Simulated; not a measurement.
We consider spinel CdAl2O4, described by PBE0 (PAW).

Settings: plane-wave cutoff 460 eV, 6×6×6 k mesh, Fermi–Dirac smearing 0.01 eV, scalar-relativistic PAW data made under PBE.

Cell (measured lattice):

Space group Fd-3m, origin choice 1 (No. 227); a = 8.355 Å, b = 8.355 Å, c = 8.355 Å, α = 90.00°, β = 90.00°, γ = 90.00°

```csv
atom,site,symmetry,x,y,z
Al,16c,.-3m,0.1250,0.1250,0.1250
Cd,8b,-43m,0.5000,0.5000,0.5000
O,32e,.3m,0.3551,0.3551,0.3551
```
(The calculation used a cell of 14 atoms; values per cell refer to that cell.)

Q: Give the computed band gap.

A: 
- band gap: 5.26 eV

Note: cell and atoms aren't relaxed at this level (largest force component 0.06 eV/Å, pressure 0.8 GPa).

Spin–orbit coupling is not included.

Static lattice: no zero-point or thermal effects.

Computing time: about 13 core-minutes (a rough figure).

The program is a quantum-chemistry and plane-wave code.
